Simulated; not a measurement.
The parent structure is BN in the wurtzite structure (space group P6_3mc, No. 186; a = 2.544 Å, c = 4.208 Å). Axes: x lies along a and z along c of the hexagonal cell.

Level of theory: Kohn–Sham DFT with the r2SCAN functional, run with PAW and 500 eV plane waves, no SOC.

Free-standing slabs (4 atom(s) a layer) normal to the y axis with 15 Å of vacuum; in-plane cell held at bulk.

One change was made to it. Results:

```json
[
 {"quantity": "shortest interatomic distance", "base": "1.561 Å", "after": "1.389 Å"},
 {"quantity": "band gap", "base": "5.75 eV", "after": "4.29 eV"}
]
```

Name the change that was made.
A. 4 layers
B. 3 layers
C. 1 layer
D. 2 layers

A, 4 layers. For comparison, the band gap in the other runs: 1 layer gives 5.22 eV; 2 layers gives 5.03 eV; 3 layers gives 4.96 eV. These gaps aren't one series in thickness: on relaxation the slabs of 1 to 3 layers flattened into graphite-like BN sheets with threefold-bonded atoms, while the 4-layer slab stayed wurtzite-like with buckled surfaces. It is metastable, with a higher energy per atom than the flat sheets.

Stability against distortions was not tested.
